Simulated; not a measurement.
Data:

```yaml
crystal:
  lattice:
    - [3.83182, 0.00000, 0.00000]
    - [0.00000, 3.83182, 0.00000]
    - [0.00000, 0.00000, 3.83182]
  atoms:
    - { symbol: Pb, position: [0.00000, 0.00000, 0.00000] }
    - { symbol: Ti, position: [0.50000, 0.50000, 0.50000] }
    - { symbol: O, position: [0.00000, 0.50000, 0.50000] }
    - { symbol: O, position: [0.50000, 0.50000, 0.00000] }
    - { symbol: O, position: [0.50000, 0.00000, 0.50000] }
```

No spin polarisation.

Method: PBEsol (plane waves to 420 eV, PAW, spin-orbit coupling left out). k-mesh 9×9×9 (Γ-centred); smearing 0.05 eV (Fermi–Dirac).

### Question
Predict the band gap and hole mass.

### Answer
- Band gap = 1.45 eV
- Hole mass = 0.20 mₑ along k, 0.72 mₑ across (at X)

Spin-orbit coupling, missing from the scalar runs, can matter with Pb. Load acts through the strain it causes; cell and atoms are relaxed under it. Effective masses come from finite differences of ±0.01 Å⁻¹. Along k means along the line from Γ to the band edge. No phonon test of stability was made. No other phases were tried under pressure. The final runs are not spin-polarised. The cell was made from PbTiO3 in the cubic perovskite structure (space group Pm-3m, No. 221) by this change: pressure 15 GPa. Many cubic perovskites are stable only at high temperature; tilts and polar distortions were not tested. This is not the structure that PbTiO3 has at room temperature and ambient pressure.

The program is an electronic-structure code.
